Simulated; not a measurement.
Symmetric slabs, relaxed from ideal cuts in 1x1 cells, of III-V compounds: surface energy (J/m²) by functional, in the program (plane waves, PAW). All structures are PBE's; the other columns are single points with references at the same level. No spin-orbit coupling, Hubbard U or dispersion. HSE06 ran on coarser k-meshes, which may carry part of its shift, and for InSb, whose gap is small, even the sign.

```tsv
system	PBE	LDA	PBEsol	RPBE	r2SCAN	HSE06
zinc-blende InP (110) (cut with In + P on top), ideal cut with outer spacing 2.11 Å	0.58	0.76	0.68	0.48	0.71	0.66
zinc-blende AlAs (110) (cut with Al + As on top), ideal cut with outer spacing 2.03 Å	0.71	0.89	0.81	0.61	0.86	?
zinc-blende InSb (110) (cut with In + Sb on top), ideal cut with outer spacing 2.35 Å	0.35	0.50	0.43	0.27	0.44	0.28
zinc-blende GaAs (110) (cut with As + Ga on top), ideal cut with outer spacing 2.03 Å	0.56	0.78	0.68	?	0.71	?
zinc-blende BP (110) (cut with B + P on top), ideal cut with outer spacing 1.61 Å	1.96	2.33	2.18	1.77	?	2.13
```

Problem. Fill in the missing entries.

Solution. 
- zinc-blende AlAs (110) (cut with Al + As on top), ideal cut with outer spacing 2.03 Å, HSE06: 0.81
- zinc-blende GaAs (110) (cut with As + Ga on top), ideal cut with outer spacing 2.03 Å, RPBE: 0.45
- zinc-blende GaAs (110) (cut with As + Ga on top), ideal cut with outer spacing 2.03 Å, HSE06: 0.65
- zinc-blende BP (110) (cut with B + P on top), ideal cut with outer spacing 1.61 Å, r2SCAN: 2.09

The rows are a random draw from the class, without slabs that broke up, higher cuts of a face and adsorbates that left their site. Mean shift from PBE over these rows: LDA 0.22 J/m² (from 0.15 to 0.37, 5 rows); PBEsol 0.12 J/m² (from 0.08 to 0.22, 5 rows); RPBE -0.12 J/m² (from -0.19 to -0.08, 5 rows); r2SCAN 0.13 J/m² (from 0.09 to 0.15, 5 rows); HSE06 0.07 J/m² (from -0.07 to 0.18, 5 rows).

The program is a code for electronic structure.
